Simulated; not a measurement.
```xyz
5
Lattice="4.0515 0.0000 0.0000 0.0000 4.0515 0.0000 0.0000 0.0000 4.0515" Properties=species:S:1:pos:R:3 pbc="T T T"
Sr     2.0258     2.0258     2.0258
Hf     0.0000     0.0000     0.0000
O      0.0000     2.0258     0.0000
O      2.0258     0.0000     0.0000
O      0.0000     0.0000     2.0258
```

A single point on SrHfO3 with a change (pressure 7.5 GPa), its geometry relaxed with PBEsol.

Method: PBEsol (PAW; 600 eV plane waves; noncollinear with spin-orbit coupling), earlier PAW set. Γ-centred 8×8×8 mesh, Fermi–Dirac width 0.05 eV.

Problem. What gap character does the calculation give?

Solution. Direct at Γ.

Problem. Estimate the valence-band top at Γ (three highest Kramers pairs, from the VBM).

Solution. 0.00, 0.00, -0.32 eV.

Single points use the geometry relaxed with PBEsol. Load acts through the strain it causes; cell and atoms are relaxed under it. Whether these cells are dynamically stable was not tested. Competing high-pressure phases were not computed. The cell was made from SrHfO3 in the cubic perovskite structure (space group Pm-3m, No. 221) by this change: pressure 7.5 GPa. Many cubic perovskites are stable only at high temperature; tilts and polar distortions were not tested.
